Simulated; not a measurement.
# O vacancy (broken-bond start) in alpha quartz

All values below come from PBE, PAW (plane waves to 420 eV). A supercell of 243 sites (3×3×3 repeats of a cell of 9 atoms) was used; the energies come from a Γ-point sampling of its zone. Sites at the start: the O site; a neighbour pushed 0.95 Å away from the vacancy. Finite-size correction: monopole term and site-potential alignment. Dielectric constants: PBE linear response of the host. Host gap at this level: 5.68 eV. These values are not converged in cell size to better than tenths of an eV. PBE underestimates the host's gap, which shifts levels and can delocalise carriers. Spin–orbit coupling is left out. Each state is the lowest found from its start.

Formation energies E_f are given with the Fermi level at the valence-band maximum. Chemical conditions: O-rich (Δμ(O) = 0.00 eV; only phases computed here count, gases as isolated molecules at 0 K); Si-rich (Δμ(O) = -4.16 eV; only phases computed here count, gases as isolated molecules at 0 K). Reference phases: O: O2 molecule in a box.

In at least one state atoms left their starting sites on relaxation (a large move, or an atom on the emptied site), so the name describes the start.

Charges with a result: +2, +1, 0. Others weren't obtained, and one of them could lie lower, also by skipping a charge.

```json
[
 {"charge": "+2", "moment (μB)": "not spin-polarised", "point group": "C1", "largest move off a lattice site (Å)": "1.49", "image correction with alignment (eV)": "0.97", "E_f, O-rich (eV)": "2.66", "E_f, Si-rich (eV)": "-1.50"},
 {"charge": "+1", "moment (μB)": "1.0", "point group": "C1", "largest move off a lattice site (Å)": "0.45", "image correction with alignment (eV)": "0.26", "E_f, O-rich (eV)": "4.78", "E_f, Si-rich (eV)": "0.62"},
 {"charge": "0", "moment (μB)": "not spin-polarised", "point group": "C1", "largest move off a lattice site (Å)": "0.55", "image correction with alignment (eV)": "0.00", "E_f, O-rich (eV)": "5.17", "E_f, Si-rich (eV)": "1.01"}
]
```

Point groups are those of the whole cell at tolerances of 0.03 and 0.1 Å ("near" where only the looser one holds); none is given for unsettled states.

Transition levels above the valence-band maximum: ε(+2/+1) = 2.12 eV; ε(+1/0) = 0.39 eV. On the lower envelope of the bound states, inside the gap: (+2/0) at 1.26 eV; the others aren't thermodynamic.

Flagged in the runs: a host whose relaxation on this sampling wasn't shown to rest, a strain field that reaches the edge of the cell, zone-centre sampling.
